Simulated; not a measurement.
Start of a relaxation of Mg-slab on WSe2 (a run towards one local minimum of the spacing) (WSe2 trigonal-prismatic (1H); facing atoms over hollows or bridges; layers strained to one cell):

```
CELL_PARAMETERS angstrom
      3.28548     0.00000     0.00000
     -1.64274     2.84531     0.00000
      0.00000     0.00000    31.94000
ATOMIC_POSITIONS crystal
  Se 0.66667 0.33333 0.28178
  W  0.33333 0.66667 0.33438
  Se 0.66667 0.33333 0.38698
  Mg 0.33333 0.66667 0.47777
  Mg 0.66667 0.33333 0.55792
  Mg 0.33333 0.66667 0.63807
  Mg 0.66667 0.33333 0.71822
```

All values below come from PBE+D3(BJ) (plane waves to 420 eV, PAW). Spin–orbit coupling is left out. Its k-point mesh 15×15×1, Fermi–Dirac width 0.05 eV. A dipole correction is on.

Held fixed: the whole cell; x and y of atoms 6, 7 are held; free forces relaxed under 0.012 eV/Å.

What does it relax into, and how much energy is released?

The energy falls by 0.036 eV, and the end has space group P3m1, which the start had and the run cannot lower; the largest move of an atom within the cell is 0.342 Å (Mg7).

```
CELL_PARAMETERS angstrom
      3.28548     0.00000     0.00000
     -1.64274     2.84531     0.00000
      0.00000     0.00000    31.94000
ATOMIC_POSITIONS crystal
  Se 0.66667 0.33333 0.29047
  W  0.33333 0.66667 0.34317
  Se 0.66667 0.33333 0.39706
  Mg 0.33333 0.66667 0.47565
  Mg 0.66667 0.33333 0.55230
  Mg 0.33333 0.66667 0.62897
  Mg 0.66667 0.33333 0.70750
```
